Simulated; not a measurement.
Start of a relaxation of alpha quartz (0 0 1) on diamond (1 1 1) (film strained to the substrate; bare C faces meet bare Si faces at both interfaces, which leaves the film short of oxygen, Si6O10 in place of Si6O12), prepared with a machine-learned potential:

```yaml
crystal:
  lattice:
    - [5.05093, 0.00000, -0.02994]
    - [2.52547, 4.37424, 0.03651]
    - [0.47952, -1.88630, 25.36441]
  atoms:
    - { symbol: C, position: [0.89718, 0.65280, 0.05479] }
    - { symbol: C, position: [0.40133, 0.64456, 0.04765] }
    - { symbol: C, position: [0.90468, 0.14035, 0.05115] }
    - { symbol: C, position: [0.40176, 0.14166, 0.05060] }
    - { symbol: C, position: [0.23950, 0.97042, 0.03625] }
    - { symbol: C, position: [0.73789, 0.97330, 0.03805] }
    - { symbol: C, position: [0.22836, 0.47232, 0.03107] }
    - { symbol: C, position: [0.75009, 0.46954, 0.03175] }
    - { symbol: C, position: [0.54965, 0.34126, 0.13359] }
    - { symbol: C, position: [0.05058, 0.33975, 0.13453] }
    - { symbol: C, position: [0.54856, 0.84033, 0.13385] }
    - { symbol: C, position: [0.05184, 0.84003, 0.13394] }
    - { symbol: C, position: [0.88811, 0.66637, 0.11542] }
    - { symbol: C, position: [0.38939, 0.66409, 0.11200] }
    - { symbol: C, position: [0.88809, 0.16761, 0.11391] }
    - { symbol: C, position: [0.38725, 0.16796, 0.11367] }
    - { symbol: C, position: [0.19812, 0.03545, 0.21558] }
    - { symbol: C, position: [0.69815, 0.03538, 0.21514] }
    - { symbol: C, position: [0.19841, 0.53550, 0.21543] }
    - { symbol: C, position: [0.69781, 0.53565, 0.21538] }
    - { symbol: C, position: [0.53608, 0.36201, 0.19488] }
    - { symbol: C, position: [0.03647, 0.36131, 0.19541] }
    - { symbol: C, position: [0.53523, 0.86163, 0.19499] }
    - { symbol: C, position: [0.03729, 0.86143, 0.19506] }
    - { symbol: C, position: [0.84573, 0.73101, 0.29667] }
    - { symbol: C, position: [0.34575, 0.73098, 0.29650] }
    - { symbol: C, position: [0.84577, 0.23094, 0.29653] }
    - { symbol: C, position: [0.34577, 0.23089, 0.29655] }
    - { symbol: C, position: [0.18395, 0.05700, 0.27633] }
    - { symbol: C, position: [0.68398, 0.05690, 0.27617] }
    - { symbol: C, position: [0.18395, 0.55702, 0.27631] }
    - { symbol: C, position: [0.68389, 0.55709, 0.27628] }
    - { symbol: C, position: [0.49298, 0.42695, 0.37743] }
    - { symbol: C, position: [0.99336, 0.42611, 0.37797] }
    - { symbol: C, position: [0.49224, 0.92664, 0.37781] }
    - { symbol: C, position: [0.99416, 0.92669, 0.37781] }
    - { symbol: C, position: [0.83138, 0.75269, 0.35770] }
    - { symbol: C, position: [0.33140, 0.75272, 0.35725] }
    - { symbol: C, position: [0.83165, 0.25259, 0.35742] }
    - { symbol: C, position: [0.33115, 0.25256, 0.35743] }
    - { symbol: C, position: [0.13977, 0.12456, 0.46087] }
    - { symbol: C, position: [0.64053, 0.12256, 0.45740] }
    - { symbol: C, position: [0.14139, 0.62102, 0.45907] }
    - { symbol: C, position: [0.64089, 0.62091, 0.45907] }
    - { symbol: C, position: [0.47834, 0.44901, 0.43832] }
    - { symbol: C, position: [0.97928, 0.44734, 0.43926] }
    - { symbol: C, position: [0.47728, 0.94840, 0.43893] }
    - { symbol: C, position: [0.98034, 0.94858, 0.43894] }
    - { symbol: C, position: [0.78985, 0.81571, 0.53467] }
    - { symbol: C, position: [0.28878, 0.81865, 0.53673] }
    - { symbol: C, position: [0.77953, 0.31682, 0.54125] }
    - { symbol: C, position: [0.29828, 0.32026, 0.54175] }
    - { symbol: C, position: [0.12736, 0.14468, 0.52525] }
    - { symbol: C, position: [0.63039, 0.13655, 0.51805] }
    - { symbol: C, position: [0.12575, 0.64860, 0.52198] }
    - { symbol: C, position: [0.62364, 0.64790, 0.52198] }
    - { symbol: Si, position: [0.52941, 0.34171, 0.60169] }
    - { symbol: Si, position: [0.99080, 0.40573, 0.75061] }
    - { symbol: Si, position: [0.50318, 0.87730, 0.67662] }
    - { symbol: O, position: [0.76305, 0.70504, 0.71945] }
    - { symbol: O, position: [0.61380, 0.06195, 0.63971] }
    - { symbol: O, position: [0.18569, 0.11841, 0.70844] }
    - { symbol: O, position: [0.43733, 0.63586, 0.64272] }
    - { symbol: Si, position: [0.49831, 0.37799, 0.82385] }
    - { symbol: Si, position: [0.99928, 0.44601, 0.97120] }
    - { symbol: Si, position: [0.49986, 0.89306, 0.89674] }
    - { symbol: O, position: [0.80186, 0.30897, 0.78972] }
    - { symbol: O, position: [0.80065, 0.71975, 0.93211] }
    - { symbol: O, position: [0.57300, 0.06241, 0.85036] }
    - { symbol: O, position: [0.21296, 0.48691, 0.78504] }
    - { symbol: O, position: [0.19764, 0.14545, 0.93131] }
    - { symbol: O, position: [0.41705, 0.64673, 0.86944] }
```

These are PBE (plane waves to 420 eV, PAW) values and carry that method's errors. Spin–orbit coupling is left out; the runs are not spin-polarised. Its k-point mesh 5×5×1, Fermi–Dirac width 0.05 eV.

Held fixed: cell quantities a, b, gamma; free forces relaxed under 0.04 eV/Å.

Question: What does it relax into, and how much energy is released?

Answer: The energy falls by 0.372 eV, and the end has space group P1.

```yaml
crystal:
  lattice:
    - [5.05066, 0.00042, -0.06072]
    - [2.52547, 4.37423, 0.03714]
    - [0.32440, -1.79257, 25.30211]
  atoms:
    - { symbol: C, position: [0.87516, 0.66269, 0.05417] }
    - { symbol: C, position: [0.37985, 0.65584, 0.04651] }
    - { symbol: C, position: [0.88090, 0.15565, 0.05008] }
    - { symbol: C, position: [0.37680, 0.15618, 0.04864] }
    - { symbol: C, position: [0.21335, 0.98699, 0.03541] }
    - { symbol: C, position: [0.71041, 0.99238, 0.04030] }
    - { symbol: C, position: [0.20525, 0.48824, 0.02934] }
    - { symbol: C, position: [0.72445, 0.48147, 0.02971] }
    - { symbol: C, position: [0.53446, 0.34483, 0.13335] }
    - { symbol: C, position: [0.03474, 0.34429, 0.13393] }
    - { symbol: C, position: [0.53358, 0.84370, 0.13328] }
    - { symbol: C, position: [0.03621, 0.84389, 0.13347] }
    - { symbol: C, position: [0.87111, 0.67146, 0.11459] }
    - { symbol: C, position: [0.37248, 0.66879, 0.11213] }
    - { symbol: C, position: [0.87085, 0.17241, 0.11442] }
    - { symbol: C, position: [0.37111, 0.17170, 0.11416] }
    - { symbol: C, position: [0.18796, 0.03704, 0.21532] }
    - { symbol: C, position: [0.68797, 0.03685, 0.21495] }
    - { symbol: C, position: [0.18799, 0.53722, 0.21531] }
    - { symbol: C, position: [0.68771, 0.53722, 0.21521] }
    - { symbol: C, position: [0.52413, 0.36434, 0.19493] }
    - { symbol: C, position: [0.02492, 0.36364, 0.19522] }
    - { symbol: C, position: [0.52350, 0.86386, 0.19480] }
    - { symbol: C, position: [0.02572, 0.86364, 0.19486] }
    - { symbol: C, position: [0.84098, 0.73012, 0.29674] }
    - { symbol: C, position: [0.34110, 0.73005, 0.29664] }
    - { symbol: C, position: [0.84119, 0.22984, 0.29656] }
    - { symbol: C, position: [0.34115, 0.22981, 0.29663] }
    - { symbol: C, position: [0.17783, 0.05666, 0.27633] }
    - { symbol: C, position: [0.67778, 0.05660, 0.27624] }
    - { symbol: C, position: [0.17771, 0.55688, 0.27641] }
    - { symbol: C, position: [0.67765, 0.55690, 0.27635] }
    - { symbol: C, position: [0.49443, 0.42307, 0.37776] }
    - { symbol: C, position: [0.99434, 0.42236, 0.37805] }
    - { symbol: C, position: [0.49324, 0.92286, 0.37817] }
    - { symbol: C, position: [0.99523, 0.92308, 0.37811] }
    - { symbol: C, position: [0.83079, 0.74985, 0.35803] }
    - { symbol: C, position: [0.33097, 0.74967, 0.35766] }
    - { symbol: C, position: [0.83117, 0.24951, 0.35767] }
    - { symbol: C, position: [0.33089, 0.24950, 0.35777] }
    - { symbol: C, position: [0.14643, 0.11788, 0.46084] }
    - { symbol: C, position: [0.64774, 0.11524, 0.45839] }
    - { symbol: C, position: [0.14837, 0.61432, 0.45856] }
    - { symbol: C, position: [0.64796, 0.61499, 0.45883] }
    - { symbol: C, position: [0.48429, 0.44243, 0.43905] }
    - { symbol: C, position: [0.98456, 0.44188, 0.43963] }
    - { symbol: C, position: [0.48255, 0.94299, 0.43969] }
    - { symbol: C, position: [0.98537, 0.94281, 0.43950] }
    - { symbol: C, position: [0.80739, 0.79432, 0.53264] }
    - { symbol: C, position: [0.30487, 0.79973, 0.53763] }
    - { symbol: C, position: [0.79807, 0.29851, 0.54360] }
    - { symbol: C, position: [0.31042, 0.30528, 0.54330] }
    - { symbol: C, position: [0.14039, 0.13088, 0.52648] }
    - { symbol: C, position: [0.64244, 0.12410, 0.51882] }
    - { symbol: C, position: [0.14125, 0.63102, 0.52290] }
    - { symbol: C, position: [0.63760, 0.63057, 0.52431] }
    - { symbol: Si, position: [0.53913, 0.33809, 0.60379] }
    - { symbol: Si, position: [0.02383, 0.40899, 0.75047] }
    - { symbol: Si, position: [0.52148, 0.87082, 0.67778] }
    - { symbol: O, position: [0.77741, 0.71676, 0.72257] }
    - { symbol: O, position: [0.64697, 0.02496, 0.63647] }
    - { symbol: O, position: [0.19989, 0.13377, 0.70528] }
    - { symbol: O, position: [0.45829, 0.61090, 0.64952] }
    - { symbol: Si, position: [0.53895, 0.37707, 0.82286] }
    - { symbol: Si, position: [0.98567, 0.44915, 0.96920] }
    - { symbol: Si, position: [0.49983, 0.91411, 0.89534] }
    - { symbol: O, position: [0.85265, 0.30595, 0.79236] }
    - { symbol: O, position: [0.78058, 0.76181, 0.93641] }
    - { symbol: O, position: [0.59996, 0.06702, 0.84998] }
    - { symbol: O, position: [0.26444, 0.48257, 0.78105] }
    - { symbol: O, position: [0.17713, 0.17508, 0.92363] }
    - { symbol: O, position: [0.44129, 0.64927, 0.86864] }
```
